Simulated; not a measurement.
Input and output of a self-consistent single point for LiAlO₂ (R-3m, 4 atoms in the cell) (unnamed code).

Level of theory: LDA (PW92), default PAW files made with PBE (plane waves; the unnamed code).

```
LiAlO2
1.0
    1.39661     0.80634     4.70567
   -1.39661     0.80634     4.70567
    0.00000    -1.61267     4.70567
Li Al O
1 1 2
Direct
  0.00000   0.00000   0.00000
  0.50000   0.50000   0.50000
  0.23860   0.23860   0.23860
  0.76140   0.76140   0.76140
```

Reference input (self-consistent single point, DFT, PBEsol, plane waves, default PAW files made with PBE): kpoints.mp_grid.grid = 9 9 9; hamiltonian.xc = pbesol; hamiltonian.pseudopotentials = {kind: paw} (the program's default PAW files); scf.occupations.method = fixed. This run's input differs from it in these lines:

Unnamed-code input:
```diff
@@ -13,3 +13,3 @@
 hamiltonian:
-  xc: pbesol
+  xc: lda
   pseudopotentials: { kind: paw }
```

Output (repeated stretches shortened):

```
SCF iter   1: F=—  HF=-1831.539603 eV  |F-HF|=—  |Δ(HF+E_count)|=         —  Δρ=1.67e-2  dr2=7.59e-2  ethr=1.77e-3  ⟨swp⟩=4.5  Hψ=5392  notcnv=0  defer=102
all-band conjugate gradients solve this SCF's bands
preconditioner: auto → none
SCF iter   2: F=—  HF=-1831.516397 eV  |F-HF|=—  |Δ(HF+E_count)|=   2.32e-2  Δρ=8.14e-3  dr2=1.02e-2  ethr=4.22e-4  ⟨swp⟩=2.5  Hψ=2524  notcnv=0  defer=169
SCF iter   3: F=—  HF=-1831.512371 eV  |F-HF|=—  |Δ(HF+E_count)|=   4.03e-3  Δρ=1.81e-3  dr2=4.74e-4  ethr=5.68e-5  ⟨swp⟩=2.1  Hψ=1803  notcnv=0  defer=170
SCF iter   4: F=—  HF=-1831.511919 eV  |F-HF|=—  |Δ(HF+E_count)|=   4.52e-4  Δρ=2.62e-4  dr2=1.56e-5  ethr=2.63e-6  ⟨swp⟩=2.0  Hψ=2010  notcnv=0  defer=167
SCF iter   5: F=—  HF=-1831.511910 eV  |F-HF|=—  |Δ(HF+E_count)|=   9.95e-6  Δρ=5.44e-5  dr2=4.32e-7  ethr=8.65e-8  ⟨swp⟩=2.0  Hψ=1847  notcnv=0  defer=16
SCF iter   6: F=-1831.511909 eV  HF=-1831.511909 eV  |F-HF|=3.28e-9  |Δ(HF+E_count)|=   1.44e-7  Δρ=6.15e-6  dr2=5.37e-9  ethr=5.56e-10  ⟨swp⟩=6.2  Hψ=5445  notcnv=0
SCF 1 converged in 6 iterations: F = -1831.511909 eV  dr2 = 5.37e-9
Free energy (F): -1831.511909 eV
Internal energy: -1831.511909 eV  (E = F + TS)
E sigma→0 (E₀):  -1831.511909 eV
Fermi energy:    6.249123 eV
--- Forces (eV/Å), atoms counted from 1 ---
  atom   1  Li    -0.00000000     0.00000000     0.00000000
  atom   2  Al    -0.00000000     0.00000000    -0.00000000
  atom   3  O     -0.00000000     0.00000000    -0.03035131
  atom   4  O      0.00000000    -0.00000000     0.03035131
--- Stress (GPa, compression-positive) ---
       -4.308992       0.000000       0.000000
        0.000000      -4.308992      -0.000000
        0.000000      -0.000000      -3.875617
  P = ⅓ Tr σ = -4.1645 GPa (-41.645 kbar)
  The stress holds the Pulay correction. Without it, at fixed plane waves, as pw.x and ABINIT print it: P = -5.2299 GPa
```

The run converged in 6 iterations. Against the reference run the pressure goes from 2.45 to -4.16 GPa, the largest force goes from 0.182 to 0.030 eV/Å and the gap on the mesh goes from 6.512 to 6.558 eV.

The starting cell comes from a database of computed structures (which also holds hypothetical and non-ambient phases and stackings), without a prior relaxation at this level. With a pressure of about -4 GPa the cell is away from its equilibrium volume at this level. The unnamed code's pressure includes its estimate of the finite-basis (Pulay) stress. Without the estimate this run gives -5.23 GPa.
